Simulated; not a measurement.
Consider this model of amorphous In9Ga9Zn9O41Ta2.

```yaml
crystal:
  lattice:
    - [9.47362, -0.14906, 0.08940]
    - [-0.14906, 9.80249, -0.12975]
    - [0.08940, -0.12975, 9.55844]
  atoms:
    - { symbol: In, position: [0.26129, 0.39454, 0.60495] }
    - { symbol: In, position: [0.49796, 0.90639, 0.29932] }
    - { symbol: In, position: [0.25564, 0.43157, 0.00049] }
    - { symbol: In, position: [0.97957, 0.69468, 0.53586] }
    - { symbol: In, position: [0.78026, 0.62571, 0.23839] }
    - { symbol: In, position: [0.45998, 0.10834, 0.64491] }
    - { symbol: In, position: [0.36823, 0.74357, 0.70606] }
    - { symbol: In, position: [0.88569, 0.29575, 0.98461] }
    - { symbol: In, position: [0.17963, 0.98570, 0.49198] }
    - { symbol: Ga, position: [0.73836, 0.72942, 0.83312] }
    - { symbol: Ga, position: [0.12481, 0.12460, 0.15189] }
    - { symbol: Ga, position: [0.30130, 0.65646, 0.39535] }
    - { symbol: Ga, position: [0.50636, 0.67083, 0.03939] }
    - { symbol: Ga, position: [0.75261, 0.06561, 0.81089] }
    - { symbol: Ga, position: [0.63361, 0.65439, 0.52695] }
    - { symbol: Ga, position: [0.80260, 0.95683, 0.11597] }
    - { symbol: Ga, position: [0.86480, 0.37823, 0.62376] }
    - { symbol: Ga, position: [0.32213, 0.94971, 0.93884] }
    - { symbol: Zn, position: [0.03228, 0.90226, 0.79089] }
    - { symbol: Zn, position: [0.62633, 0.36101, 0.48984] }
    - { symbol: Zn, position: [0.06689, 0.56685, 0.81779] }
    - { symbol: Zn, position: [0.79724, 0.96588, 0.48159] }
    - { symbol: Zn, position: [0.45889, 0.42411, 0.27063] }
    - { symbol: Zn, position: [0.76700, 0.22457, 0.26961] }
    - { symbol: Zn, position: [0.04426, 0.44179, 0.25968] }
    - { symbol: Zn, position: [0.60367, 0.42381, 0.80272] }
    - { symbol: Zn, position: [0.13456, 0.17535, 0.81055] }
    - { symbol: O, position: [0.28362, 0.76952, 0.24607] }
    - { symbol: O, position: [0.71351, 0.01305, 0.29129] }
    - { symbol: O, position: [0.98057, 0.92348, 0.56490] }
    - { symbol: O, position: [0.02254, 0.62824, 0.31466] }
    - { symbol: O, position: [0.21832, 0.18447, 0.62430] }
    - { symbol: O, position: [0.10985, 0.61140, 0.03205] }
    - { symbol: O, position: [0.07640, 0.36543, 0.88438] }
    - { symbol: O, position: [0.19928, 0.74171, 0.54040] }
    - { symbol: O, position: [0.59877, 0.74919, 0.70045] }
    - { symbol: O, position: [0.48314, 0.05868, 0.85330] }
    - { symbol: O, position: [0.24945, 0.92753, 0.74533] }
    - { symbol: O, position: [0.03185, 0.47973, 0.60632] }
    - { symbol: O, position: [0.78407, 0.30697, 0.78830] }
    - { symbol: O, position: [0.30118, 0.46965, 0.40567] }
    - { symbol: O, position: [0.69283, 0.15851, 0.98920] }
    - { symbol: O, position: [0.95100, 0.08299, 0.82831] }
    - { symbol: O, position: [0.92260, 0.12813, 0.12882] }
    - { symbol: O, position: [0.84997, 0.41674, 0.17133] }
    - { symbol: O, position: [0.90192, 0.80062, 0.15735] }
    - { symbol: O, position: [0.27930, 0.54504, 0.76796] }
    - { symbol: O, position: [0.48333, 0.32547, 0.62892] }
    - { symbol: O, position: [0.12805, 0.88982, 0.99962] }
    - { symbol: O, position: [0.16785, 0.31276, 0.18545] }
    - { symbol: O, position: [0.67931, 0.04683, 0.63379] }
    - { symbol: O, position: [0.65865, 0.58672, 0.93850] }
    - { symbol: O, position: [0.42711, 0.00752, 0.11877] }
    - { symbol: O, position: [0.39625, 0.77237, 0.92838] }
    - { symbol: O, position: [0.39630, 0.53949, 0.12676] }
    - { symbol: O, position: [0.78597, 0.74738, 0.44267] }
    - { symbol: O, position: [0.45080, 0.33670, 0.93154] }
    - { symbol: O, position: [0.61360, 0.76139, 0.17511] }
    - { symbol: O, position: [0.71910, 0.51289, 0.63335] }
    - { symbol: O, position: [0.24639, 0.13784, 0.98678] }
    - { symbol: O, position: [0.81179, 0.27662, 0.46370] }
    - { symbol: O, position: [0.46755, 0.73922, 0.46786] }
    - { symbol: O, position: [0.62246, 0.51795, 0.36604] }
    - { symbol: O, position: [0.39527, 0.02451, 0.45346] }
    - { symbol: O, position: [0.12163, 0.98336, 0.27568] }
    - { symbol: O, position: [0.93303, 0.71413, 0.77067] }
    - { symbol: O, position: [0.55239, 0.25757, 0.21137] }
    - { symbol: O, position: [0.75266, 0.90246, 0.92792] }
    - { symbol: Ta, position: [0.10552, 0.77076, 0.14901] }
    - { symbol: Ta, position: [0.49529, 0.17645, 0.03226] }
```

Methods: PBE, scalar-relativistic without spin-orbit coupling; r2SCAN, scalar-relativistic without spin-orbit coupling; HSE06, scalar-relativistic without spin-orbit coupling. Neutral PBE cell, which sets geometry, pressure and energy: sampling: a 2×2×2 Γ-centred mesh; Fermi-Dirac width 0.02 eV; no spin polarisation. Exact exchange is cut at the faces of this 9 Å cell, which leaves hybrid gaps a finite-size error.

The cell was made by melting and quenching with the CHGNet potential and then relaxed with DFT. O atoms were pushed apart under 1.9 Å during the dynamics, to hinder bonds among them. The hot cell started wider than the set density and was brought back towards it in steps. It is the lowest in DFT energy of 2 quenches. It is a model cell: composition and starting density were chosen by hand, and all elements were melted together. No dispersion term was used. Its density started from a set value of 6.12 and ended at 6.12 g/cm³. The quench (nominally 320 K/ps over its main leg) was far faster than any real one, so the model tends to hold more defects than a real film. One small periodic cell is one sample of the glass; other quenches scatter about these values. The volume was held where the preparation left it and the shape relaxed.

Give the pressure and the spacing of the highest filled and lowest empty levels.


| Property | Result |
|---|---|
| Pressure on a 2×2×2 Γ-centred mesh | 0.81 GPa |
| Largest force and stress component on that mesh (the relaxation ran on the zone centre alone) | 0.09 eV/Å and 0.9 GPa |
| Level gap on a 2×2×2 Γ-centred mesh (PBE) | 1.16 eV |
| Level gap at the zone centre (PBE) | 1.16 eV |
| Level gap at the zone centre (r2SCAN) | 1.67 eV |
| Level gap at the zone centre (HSE06) | 2.77 eV |
| Distance between the nearest levels spread over more than a fifth of the atoms or a third of the atoms of their main element (six at least) (PBE, zone centre) | 1.39 eV |

At PBE and the zone centre, how localised are the states just below and above the Fermi level (participation number: the atoms over which a state spreads)?

The highest filled state is spread over 6.3 atoms' worth, largest on O51, with weights by element (charge in smoothed Voronoi cells) O 0.93, Zn 0.04, Ga 0.02. The lowest empty state is spread over 61.7 atoms' worth, largest on In1, with weights by element (charge in smoothed Voronoi cells) O 0.52, In 0.22, Zn 0.14.

At PBE the levels at the filled edge of the gap are localised (band-tail or defect states).

Neighbours within In-In 3.12 Å, In-Ga 2.90 Å, In-Zn 2.90 Å, In-O 2.70 Å, In-Ta 3.12 Å, Ga-Ga 2.68 Å, Ga-Zn 2.68 Å, Ga-O 2.22 Å, Ga-Ta 2.90 Å, Zn-Zn 2.68 Å, Zn-O 2.42 Å, Zn-Ta 2.90 Å, O-O 1.58 Å, O-Ta 2.60 Å, Ta-Ta 3.12 Å count as bonded. Two cations that share two anions don't count as bonded, nor two that share one unless they lie closer than In-In 3.04 Å, In-Ga 2.82 Å, In-Zn 2.82 Å, In-Ta 3.04 Å, Ga-Ga 2.61 Å, Ga-Zn 2.61 Å, Ga-Ta 2.82 Å, Zn-Zn 2.61 Å, Zn-Ta 2.82 Å, Ta-Ta 3.04 Å.

Added carriers, by the program with PBE, scalar-relativistic without spin-orbit coupling on the zone centre alone. Charged cells keep the cell fixed and stand in a uniform background, with no image correction, at a width of 0.01 eV; where the count is odd the moment is locked at 1 μB, unless the neutral cell bore moments. Each starts from the undistorted neutral geometry alone. PBE's self-interaction favours spread-out carriers, so it can miss traps that a hybrid finds.

What happens at PBE when the cell takes an extra electron and the atoms relax?

Relaxation lowers the charged cell by 0.01 eV. The largest moves are Zn25 0.02 Å, O41 0.01 Å, O47 0.01 Å, In2 0.01 Å. The level that holds the added charge spreads over 61.7 atoms' worth, most on In1 (weight 0.03): a carrier spread over the cell. No bond crosses its cut-off with a change of over 0.15 Å (metal-metal contacts aside). Made neutral again at that geometry, the cell lies +0.01 eV from the neutral start.

What happens at PBE when the cell takes a hole and the atoms relax?

Relaxation lowers the charged cell by 0.10 eV. The largest moves are O61 0.22 Å, O38 0.16 Å, O37 0.16 Å, In6 0.15 Å. The level that was emptied spreads over 5.7 atoms' worth, most on O51 (weight 0.35): a localised (trapped) carrier, which neighbours of that atom can share. Bonds formed: In6-O38. Made neutral again at that geometry, the cell lies +0.29 eV from the neutral start (a closed shell was imposed there, with levels 0.41 eV apart, so this is an upper bound).
